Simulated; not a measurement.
## (MgSe)6/(HgSe)6 zinc blende (001) superlattice on MgSe (MgSe held in this type, which need not be the stable form)

A (001) superlattice of 6 double layers of MgSe and 6 of HgSe (both in the zinc blende type), in-plane lattice that of MgSe; the cell holds Mg6Se12Hg6 (MgSe held in this type, which need not be the stable form).

Method: PBE (plane waves to 420 eV, PAW). Scalar-relativistic, without spin–orbit coupling; with elements this heavy it can move edges by tenths of an eV. Its k-point mesh 7×7×1, Fermi–Dirac width 0.01 eV.

The period is 37.86 Å. The in-plane lattice vector comes out as 4.239 Å, the strain of bulk HgSe held on this lattice, in plane and along the normal is -4.24 %, then +5.92 % and the PBE gap of the superlattice over the mesh and listed points off it is under 0.05 eV.

```
CELL_PARAMETERS angstrom
      4.23929     0.00000     0.00000
      0.00000     4.23929     0.00000
      0.00000     0.00000    37.86076
ATOMIC_POSITIONS crystal
  Mg 0.00000 0.00000 0.00236
  Se 0.50000 0.00000 0.04199
  Mg 0.50000 0.50000 0.08162
  Se 0.00000 0.50000 0.12121
  Mg 0.00000 0.00000 0.16080
  Se 0.50000 0.00000 0.20038
  Mg 0.50000 0.50000 0.23997
  Se 0.00000 0.50000 0.27956
  Mg 0.00000 0.00000 0.31915
  Se 0.50000 0.00000 0.35878
  Mg 0.50000 0.50000 0.39841
  Se 0.00000 0.50000 0.43762
  Hg 0.00000 0.00000 0.48145
  Se 0.50000 0.00000 0.52523
  Hg 0.50000 0.50000 0.56893
  Se 0.00000 0.50000 0.61279
  Hg 0.00000 0.00000 0.65656
  Se 0.50000 0.00000 0.70038
  Hg 0.50000 0.50000 0.74421
  Se 0.00000 0.50000 0.78798
  Hg 0.00000 0.00000 0.83184
  Se 0.50000 0.00000 0.87554
  Hg 0.50000 0.50000 0.91932
  Se 0.00000 0.50000 0.96315
```
